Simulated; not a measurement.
We consider antifluorite Rb2S, described by PBEsol (PAW).

Numerical settings: plane-wave cutoff 520 eV, 8×8×8 k mesh, Fermi–Dirac smearing 0.01 eV, scalar-relativistic PAW data made under PBE.

Pressure at four volumes; x = ln(V/37.652 Å³). One pressure is withheld.

```json
[
 {"V (Å³/atom)": "35.393", "x": "-0.0619", "P (GPa)": "1.252"},
 {"V (Å³/atom)": "37.652", "x": "0.0000", "P (GPa)": "0.000"},
 {"V (Å³/atom)": "39.158", "x": "0.0392", "P (GPa)": "-0.633"},
 {"V (Å³/atom)": "39.911", "x": "0.0583", "P (GPa)": "?"}
]
```

**Question.** Pass a parabola P(x) through the three rows shown, estimate the bulk modulus and its pressure derivative near zero pressure, and predict the withheld pressure.

**Answer.** Slopes between the rows: (0.000 − (1.252))/(0.0000 − (-0.0619)) = -20.23 and (-0.633 − (0.000))/(0.0392 − (0.0000)) = -16.15 GPa. Their difference over the span 0.1011 is c = 4.08/0.1011 = 40.4 GPa, so P(x) = 1.252 + (-20.23)(x − (-0.0619)) + 40.4 (x − (-0.0619))(x − (0.0000)). At the middle row B = −dP/dx = −[-20.23 + 40.4 × 0.0619] = 17.7 GPa, and B′ = dB/dP = 2c/B = 4.6. At x = 0.0583 the parabola gives -0.897 GPa; the run gives -0.901 GPa. The Birch–Murnaghan fit to the energies at all volumes has B0 = 17.6 GPa and B′ = 4.5.
